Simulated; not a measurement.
Take BeTe in the zinc blende structure (space group F-43m, No. 216; a = 5.605 Å) as the base. Axes: x, y, z lie along the cube axes.

Now apply this change: uniaxial stress, 8 GPa compression along x, with the cell and atoms free to relax against it.

Levels (PAW, earlier PAW set): PBEsol (420 eV, no SOC); r2SCAN (500 eV, no SOC); HSE06 (420 eV, no SOC); PBEsol+SOC (420 eV, noncollinear with spin-orbit coupling); HSE06+SOC (420 eV, noncollinear with spin-orbit coupling).

One geometry, relaxed with PBEsol, under each level:

The valence-band top lists the three highest levels at Γ (Kramers pairs under SOC), from the VBM. G is a special point other than Γ. The hybrid rows cover only a few special points and leave G out, so their Γ entry is not the next-lowest level of the full set.

| level | band gap | lowest conduction level above the VBM at special points | valence-band top at Γ | electron mass | hole mass | pressure |
|---|---|---|---|---|---|---|
| PBEsol | 0.42 eV | M 0.42 eV; S 0.64 eV; S₀ 0.64 eV; G 1.13 eV | 0.00, -0.84, -0.84 eV | – | 0.19 mₑ along x, 0.33 mₑ across (at Γ) | 2.67 GPa |
| r2SCAN | 0.79 eV | M 0.84 eV; S 1.04 eV; S₀ 1.04 eV; G 1.56 eV | – | 1.0 mₑ along k, 0.30 mₑ across (off the special points) | 0.21 mₑ along x, 0.33 mₑ across (at Γ) | 4.80 GPa |
| HSE06 | 1.09 eV | M 1.11 eV; S 1.33 eV; S₀ 1.33 eV; Γ 3.86 eV | – | – | – | – |
| PBEsol+SOC | 0.28 eV | M 0.29 eV; S 0.50 eV; S₀ 0.50 eV; G 0.99 eV | 0.00, -0.70, -1.47 eV | – | 0.19 mₑ along x, 0.29 mₑ across (at Γ) | 2.68 GPa |
| HSE06+SOC | ___ | ___ | ___ | – | – | – |

Q: Give the withheld HSE06+SOC results.

A: 
- HSE06+SOC, band gap: 0.94 eV
- HSE06+SOC, lowest conduction level above the VBM at special points: M 0.96 eV; S 1.17 eV; S₀ 1.17 eV; Γ 3.71 eV
- HSE06+SOC, valence-band top at Γ: 0.00, -0.74, -1.56 eV

Single points use the geometry relaxed with PBEsol. Their cutoffs differ, which shifts pressures a little. The hybrid gap comes from the SCF mesh plus the semilocal run's edge points and a few special points and is an upper bound. Differences between runs with and without spin-orbit coupling are approximate. Spin-orbit coupling, missing from the scalar runs, can matter with Te. Load acts through the strain it causes; cell and atoms are relaxed under it. Masses are band curvatures over ±0.01 Å⁻¹ around the edge. Along k means along the line from Γ to the band edge. Stability under load was not tested beyond the relaxation. A zero or small gap of BeTe under uniaxial stress, 8 GPa compression along x can be the functional's error rather than a property of the material. Labels are those of the standard path for the cell's own space group.
